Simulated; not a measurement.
Start of a relaxation of cubic KMgF3 (1 1 0) on cubic KTaO3 (1 1 0) (film strained to the substrate, started from cuts of the bulks and a machine-learned relaxation), prepared with a machine-learned potential:

```yaml
crystal:
  lattice:
    - [5.69164, 0.00000, 0.09780]
    - [0.00000, 4.02459, -0.22190]
    - [2.30463, -2.30948, 23.84804]
  atoms:
    - { symbol: K, position: [0.26299, 0.81601, 0.02898] }
    - { symbol: Ta, position: [0.75713, 0.32805, 0.03903] }
    - { symbol: O, position: [0.76108, 0.81466, 0.03056] }
    - { symbol: K, position: [0.70104, 0.93457, 0.15732] }
    - { symbol: Ta, position: [0.20059, 0.43719, 0.15792] }
    - { symbol: O, position: [0.98092, 0.37304, 0.09236] }
    - { symbol: O, position: [0.48263, 0.37262, 0.09239] }
    - { symbol: O, position: [0.20256, 0.92890, 0.15355] }
    - { symbol: K, position: [0.14406, 0.04199, 0.27688] }
    - { symbol: Ta, position: [0.64418, 0.54302, 0.27679] }
    - { symbol: O, position: [0.42266, 0.48601, 0.21561] }
    - { symbol: O, position: [0.92329, 0.48580, 0.21548] }
    - { symbol: O, position: [0.64431, 0.04253, 0.27710] }
    - { symbol: K, position: [0.58800, 0.15071, 0.39626] }
    - { symbol: Ta, position: [0.08806, 0.64922, 0.39582] }
    - { symbol: O, position: [0.86556, 0.59960, 0.33858] }
    - { symbol: O, position: [0.36482, 0.59954, 0.33855] }
    - { symbol: O, position: [0.08586, 0.15773, 0.40051] }
    - { symbol: K, position: [0.02783, 0.26392, 0.52367] }
    - { symbol: Ta, position: [0.53168, 0.75325, 0.51470] }
    - { symbol: O, position: [0.30521, 0.71578, 0.46190] }
    - { symbol: O, position: [0.80879, 0.71607, 0.46208] }
    - { symbol: O, position: [0.52930, 0.27536, 0.51996] }
    - { symbol: K, position: [0.94817, 0.45979, 0.66423] }
    - { symbol: Mg, position: [0.45255, 0.93922, 0.65807] }
    - { symbol: F, position: [0.26680, 0.84967, 0.58738] }
    - { symbol: F, position: [0.71801, 0.85327, 0.58888] }
    - { symbol: F, position: [0.45145, 0.43954, 0.65957] }
    - { symbol: K, position: [0.38725, 0.56714, 0.78122] }
    - { symbol: Mg, position: [0.88784, 0.06786, 0.78229] }
    - { symbol: F, position: [0.67681, 0.00228, 0.71799] }
    - { symbol: F, position: [0.16682, 0.00333, 0.71808] }
    - { symbol: F, position: [0.88729, 0.56715, 0.78174] }
    - { symbol: K, position: [0.82461, 0.68887, 0.90326] }
    - { symbol: Mg, position: [0.32356, 0.19096, 0.90515] }
    - { symbol: F, position: [0.10517, 0.12970, 0.84449] }
    - { symbol: F, position: [0.60447, 0.12986, 0.84439] }
    - { symbol: F, position: [0.32033, 0.69374, 0.90850] }
    - { symbol: F, position: [0.54456, 0.25338, 0.96892] }
    - { symbol: F, position: [0.03462, 0.25747, 0.96826] }
```

Calculation: PBE (plane waves to 420 eV, PAW). Scalar-relativistic, without spin–orbit coupling; the runs are not spin-polarised. Its k-point mesh 4×6×1, Fermi–Dirac width 0.05 eV.

Held fixed: cell quantities a, b, gamma; free forces relaxed under 0.04 eV/Å.

Question: What does it relax into, and how much energy is released?

Answer: The energy falls by 0.403 eV, and the end has space group P1.

```yaml
crystal:
  lattice:
    - [5.69141, 0.00074, 0.11027]
    - [0.00060, 4.02265, -0.25479]
    - [2.35890, -2.51053, 23.70932]
  atoms:
    - { symbol: K, position: [0.26481, 0.80586, 0.03189] }
    - { symbol: Ta, position: [0.76171, 0.31192, 0.03814] }
    - { symbol: O, position: [0.76768, 0.79984, 0.02604] }
    - { symbol: K, position: [0.70222, 0.93182, 0.15844] }
    - { symbol: Ta, position: [0.20244, 0.43136, 0.15801] }
    - { symbol: O, position: [0.98441, 0.36423, 0.09067] }
    - { symbol: O, position: [0.48708, 0.36425, 0.09067] }
    - { symbol: O, position: [0.20464, 0.92687, 0.15350] }
    - { symbol: K, position: [0.14353, 0.04996, 0.27715] }
    - { symbol: Ta, position: [0.64353, 0.54998, 0.27716] }
    - { symbol: O, position: [0.42380, 0.48848, 0.21539] }
    - { symbol: O, position: [0.92438, 0.48851, 0.21540] }
    - { symbol: O, position: [0.64348, 0.05009, 0.27727] }
    - { symbol: K, position: [0.58468, 0.16864, 0.39635] }
    - { symbol: Ta, position: [0.08468, 0.66862, 0.39629] }
    - { symbol: O, position: [0.86287, 0.61186, 0.33929] }
    - { symbol: O, position: [0.36263, 0.61180, 0.33925] }
    - { symbol: O, position: [0.08249, 0.17302, 0.40068] }
    - { symbol: K, position: [0.02447, 0.29043, 0.51884] }
    - { symbol: Ta, position: [0.52509, 0.78860, 0.51663] }
    - { symbol: O, position: [0.30035, 0.73648, 0.46428] }
    - { symbol: O, position: [0.80227, 0.73666, 0.46448] }
    - { symbol: O, position: [0.52078, 0.29779, 0.52566] }
    - { symbol: K, position: [0.94887, 0.43429, 0.65979] }
    - { symbol: Mg, position: [0.44987, 0.93272, 0.65891] }
    - { symbol: F, position: [0.25273, 0.86473, 0.59249] }
    - { symbol: F, position: [0.71691, 0.86621, 0.59320] }
    - { symbol: F, position: [0.44692, 0.43793, 0.66427] }
    - { symbol: K, position: [0.38884, 0.55548, 0.78142] }
    - { symbol: Mg, position: [0.88889, 0.05540, 0.78141] }
    - { symbol: F, position: [0.67458, 0.99285, 0.71897] }
    - { symbol: F, position: [0.16443, 0.99257, 0.71870] }
    - { symbol: F, position: [0.88910, 0.55510, 0.78112] }
    - { symbol: K, position: [0.82759, 0.67901, 0.90501] }
    - { symbol: Mg, position: [0.32841, 0.17742, 0.90348] }
    - { symbol: F, position: [0.10929, 0.11627, 0.84230] }
    - { symbol: F, position: [0.60839, 0.11638, 0.84239] }
    - { symbol: F, position: [0.32821, 0.67767, 0.90370] }
    - { symbol: F, position: [0.55030, 0.23878, 0.96490] }
    - { symbol: F, position: [0.04548, 0.23891, 0.96488] }
```
